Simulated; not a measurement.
## What pressure −1 GPa does to CuNi3N

Take CuNi3N in the anti-perovskite structure (space group Pm-3m, No. 221; a = 3.684 Å; non-magnetic; a cell from a computed database, its experimental status unchecked) as the base.

The change: a negative pressure, −1 GPa.

Level of theory: PBEsol (PAW, no spin-orbit coupling). k-mesh 13×13×13 (Γ-centred); smearing 0.05 eV (Fermi–Dirac).

The volume per atom grows by 0.043 Å³ (10.00 Å³ → 10.05 Å³) and the density drops by 0.036 g/cm³ (8.42 g/cm³ → 8.39 g/cm³). The lattice parameter a goes up by 0.0053 Å, from 3.684 Å to 3.690 Å and the shortest interatomic distance grows by 0.003 Å (1.842 Å → 1.845 Å). The band gap is still zero.

Final structure:

```
CELL_PARAMETERS angstrom
      3.68963     0.00000     0.00000
      0.00000     3.68963     0.00000
      0.00000     0.00000     3.68963
ATOMIC_POSITIONS crystal
  Cu 0.00000 0.00000 0.00000
  Ni 0.00000 0.50000 0.50000
  Ni 0.50000 0.00000 0.50000
  Ni 0.50000 0.50000 0.00000
  N  0.50000 0.50000 0.50000
```

Load acts through the strain it causes; cell and atoms are relaxed under it. Whether these cells are dynamically stable was not tested. Starting moments died away, wholly or in part, for the base; another magnetic solution may exist. The final runs are not spin-polarised.
